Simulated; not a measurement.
Input and output of a self-consistent single point for CsPbI₃ (Pm-3m, 5 atoms in the cell) (unnamed code)

Level of theory: PBE, PAW files (plane waves; the unnamed code).

This input was run:

Unnamed-code input:
```yaml
# CsPbI3
crystal:
  lattice:
    - [6.13520400, 0.00000000, 0.00000000]
    - [0.00000000, 6.13520400, 0.00000000]
    - [0.00000000, 0.00000000, 6.13520400]
  atoms:
    - { symbol: Cs, position: [0.50000000, 0.50000000, 0.50000000] }
    - { symbol: Pb, position: [0.00000000, 0.00000000, 0.00000000] }
    - { symbol: I, position: [0.00000000, 0.00000000, 0.50000000] }
    - { symbol: I, position: [0.50000000, 0.00000000, 0.00000000] }
    - { symbol: I, position: [0.00000000, 0.50000000, 0.00000000] }
kpoints:
  mp_grid:
    grid: [6, 6, 6]
hamiltonian:
  xc: pbe
  pseudopotentials:
    paw: { folder: ./paw }
    kind: paw
scf:
  occupations:
    method: fixed
output:
  forces: true
  eigenvalues: true
  stress: true
```

The program printed (abridged):

```
WARN basis.ecutwfc = 420 eV, the default
WARN dft: RAYON_NUM_THREADS=1 ignored (pool sized by the plan → 1); use --threads N
Pseudopotentials: kind: paw
Pseudopotential: Cs, paw, valence charge 9
Pseudopotential: Pb, paw, valence charge 14
Pseudopotential: I, paw, valence charge 17
Crystal: 5 atoms, lattice volume = 230.934 Å³
Basis set: ecut = 420 eV, 4553 PW (Γ), exchange–correlation on 90×90×90 points (8 copies of the dense FFT grid, shifted against one another)
Bands: 45, of which v1, the nominal top of the filled ones, is band 37 counted from 1 (36 counted from 0)
Symmetry: 48 space group operations
Space group: Pm-3m (ITA 221), of the structure as read, at distance tolerance 6.1e-5 Å
k-points: 20 of 216
Initial density: superposition of atomic densities (chi_scale 0.1, normalization cell, long waves kept (reshape's long-wave potential 0.00 eV rms))
Initial wavefunctions: pseudopotential atomic-orbital guess
Eigensolver: davidson
Functional: x = pbe(κ = 0.804, μ = 0.2195149727645171), c = pbe(β = 0.06672455060314922)
SCF iter   1: F=—  HF=-40124.870497 eV  |F-HF|=—  |Δ(HF+E_count)|=         —  Δρ=2.00e-2  dr2=2.56e0  ethr=3.10e-3  ⟨swp⟩=5.3  Hψ=3242  notcnv=0  defer=102
all-band conjugate gradients solve this SCF's bands
preconditioner: auto → Resta (q_TF=auto, 2.257 Å⁻¹)
SCF iter   2: F=—  HF=-40124.016453 eV  |F-HF|=—  |Δ(HF+E_count)|=   8.54e-1  Δρ=9.90e-3  dr2=8.04e-1  ethr=3.10e-3  ⟨swp⟩=3.0  Hψ=1230  notcnv=0  defer=108
SCF iter   3: F=—  HF=-40123.665762 eV  |F-HF|=—  |Δ(HF+E_count)|=   3.51e-1  Δρ=2.59e-3  dr2=3.17e-2  ethr=1.09e-3  ⟨swp⟩=4.2  Hψ=1671  notcnv=0  defer=110
SCF iter   4: F=—  HF=-40123.658475 eV  |F-HF|=—  |Δ(HF+E_count)|=   7.29e-3  Δρ=9.81e-4  dr2=3.69e-3  ethr=4.28e-5  ⟨swp⟩=3.6  Hψ=1950  notcnv=0  defer=115
SCF iter   5: F=—  HF=-40123.658671 eV  |F-HF|=—  |Δ(HF+E_count)|=   1.96e-4  Δρ=2.08e-4  dr2=1.71e-4  ethr=4.99e-6  ⟨swp⟩=2.2  Hψ=1493  notcnv=0  defer=117
SCF iter   6: F=—  HF=-40123.658842 eV  |F-HF|=—  |Δ(HF+E_count)|=   1.71e-4  Δρ=4.68e-5  dr2=7.82e-6  ethr=2.31e-7  ⟨swp⟩=2.0  Hψ=1611  notcnv=0  defer=117
SCF iter   7: F=—  HF=-40123.658828 eV  |F-HF|=—  |Δ(HF+E_count)|=   1.38e-5  Δρ=1.16e-5  dr2=4.16e-7  ethr=1.06e-8  ⟨swp⟩=2.0  Hψ=1320  notcnv=0  defer=114
SCF iter   8: F=-40123.658829 eV  HF=-40123.658829 eV  |F-HF|=9.47e-8  |Δ(HF+E_count)|=   3.11e-7  Δρ=4.25e-6  dr2=5.69e-8  ethr=1.35e-10  ⟨swp⟩=18.8  Hψ=6174  notcnv=0
SCF 1 converged in 8 iterations: F = -40123.658829 eV  dr2 = 5.69e-8
SCF converged after 8 iterations
Free energy (F): -40123.658829 eV
Harris-Foulkes:  -40123.658829 eV  (|F-HF|=9.47e-8)
Internal energy: -40123.658829 eV  (E = F + TS)
E sigma→0 (E₀):  -40123.658829 eV
Fermi energy:    5.437543 eV
--- Per-component energies (eV) ---
  E_band       = -1335.593601
  E_kinetic    = 915.925025
  E_local      = -9305.399011  (includes V_loc(G=0)·N_el)
  E_nonlocal   = 675.354189
  E_hartree    = 4125.234748
  E_xc         = -711.451670
  E_vxc        = -611.492185  (∫ρ·V_xc dr)
  E_paw        = -29803.366159  (= ΣΔE_a)
  E_vpaw       = -1260.432512  (= ΣTr[D̂ρ^β])
  E_aug_tail   = -0.007484  (compensation charges beyond the density's cutoff)
  E_ewald      = -6019.948466
  E_smearing   = -0.000000  (= −TS)
  E_closure    = 0.000000  (closes the sum)
  Σ components = -40123.658829   (vs F -40123.658829, Δ=0.00e0)
--- Forces (eV/Å), atoms counted from 1 ---
  atom   1  Cs     0.00000000    -0.00000000     0.00000000
   [... zero for the other atoms too ...]
  max |Σ_I F_I| component: 2.96e-29 eV/Å
--- Stress (GPa, compression-positive) ---
        2.487754       0.000000       0.000000
        0.000000       2.487754      -0.000000
        0.000000       0.000000       2.487754
  P = ⅓ Tr σ = 2.4878 GPa (24.878 kbar)
  The stress holds the Pulay correction. Without it, at fixed plane waves, as pw.x and ABINIT print it: P = 2.4778 GPa
--- Band table (eV; the first three rows and the last of 20) ---
  k-point 0: bands = ["-39.2820", "-39.2816", "-39.2816", "-39.2432", "-39.2432", "-39.2432", "-39.2426", "-39.2426", "-39.2426", "-39.1448", "-39.1448", "-39.1448", "-39.1442", "-39.1442", "-39.1439", "-16.3639", "-11.6003", "-11.6003", "-11.5002", [...]
  k-point 1: bands = ["-39.2820", "-39.2817", "-39.2816", "-39.2432", "-39.2432", "-39.2432", "-39.2426", "-39.2426", "-39.2426", "-39.1448", "-39.1448", "-39.1448", "-39.1442", "-39.1442", "-39.1440", "-16.3638", "-11.6002", "-11.5951", "-11.5005", [...]
  k-point 2: bands = ["-39.2819", "-39.2817", "-39.2816", "-39.2432", "-39.2431", "-39.2431", "-39.2427", "-39.2427", "-39.2426", "-39.1448", "-39.1448", "-39.1448", "-39.1442", "-39.1442", "-39.1440", "-16.3635", "-11.6002", "-11.5849", "-11.5010", [...]
  k-point 19: bands = ["-39.2817", "-39.2817", "-39.2817", "-39.2430", "-39.2430", "-39.2430", "-39.2429", "-39.2429", "-39.2429", "-39.1449", "-39.1448", "-39.1448", "-39.1441", "-39.1441", "-39.1441", "-16.3625", "-11.5686", "-11.5686", [...]
```

The run converged in 8 iterations.

The starting cell comes from a database of computed structures (which also holds hypothetical and non-ambient phases and stackings), without a prior relaxation at this level. Its lattice was rescaled by a random factor within 2.5 % of one. Spin-orbit coupling is off. The unnamed code's pressure includes its estimate of the finite-basis (Pulay) stress.
